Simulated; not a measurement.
Reference: Nb (Im-3m), PBEsol, rigid bands (plane waves, PAW, scalar-relativistic); geometry: cell and atoms relaxed with PBEsol.

```xyz
1
Lattice="-1.6360 1.6360 1.6360 1.6360 -1.6360 1.6360 1.6360 1.6360 -1.6360" Properties=species:S:1:pos:R:3 pbc="T T T"
Nb     0.0000     0.0000     0.0000
```

The density of states at the Fermi level per atom is 1.42 states/eV and the drude plasma energy comes out as 9.4 eV. The root-mean-square Fermi velocity is 6.5 ×10⁵ m/s and the resistivity times mean free path comes out as 3.8 ×10⁻¹⁶ Ω·m².

Task: Swap Nb for Ta, keeping the structure type. How do these values move?

Result: Ta (Im-3m): volume per atom 17.5 to 17.6 Å³; density of states at the Fermi level per atom falls (1.42 states/eV to 1.26 states/eV); Drude plasma energy stays about the same (9.4 eV to 9.1 eV); root-mean-square Fermi velocity stays about the same (6.5 ×10⁵ m/s to 6.7 ×10⁵ m/s); resistivity times mean free path rises (3.8 ×10⁻¹⁶ Ω·m² to 4.1 ×10⁻¹⁶ Ω·m²).

Task: Swap Nb for Mo, keeping the structure type. How do these values move?

Result: Mo (Im-3m): volume per atom 17.5 to 15.3 Å³; density of states at the Fermi level per atom falls (1.42 states/eV to 0.58 states/eV); Drude plasma energy falls (9.4 eV to 8.8 eV); root-mean-square Fermi velocity rises (6.5 ×10⁵ m/s to 8.9 ×10⁵ m/s); resistivity times mean free path rises (3.8 ×10⁻¹⁶ Ω·m² to 6.0 ×10⁻¹⁶ Ω·m²).

Task: Replace Nb by Ba on the same sites and relax. What happens?

Result: Ba (Im-3m): volume per atom 17.5 to 58.0 Å³; density of states at the Fermi level per atom falls (1.42 states/eV to 1.18 states/eV); Drude plasma energy falls (9.4 eV to 3.0 eV); root-mean-square Fermi velocity falls (6.5 ×10⁵ m/s to 4.2 ×10⁵ m/s); resistivity times mean free path rises (3.8 ×10⁻¹⁶ Ω·m² to 23 ×10⁻¹⁶ Ω·m²).

Moves up to 6 % count as about the same. Metals at this level; values at 300 K, both spins, means over directions. As a rough test of the mesh, the Fermi surface's area from every second k point differs by up to 4 %. The product of resistivity and mean free path takes one path for all states. Spin-orbit coupling is left out.

The missing spin-orbit coupling matters most for Ta (Im-3m).
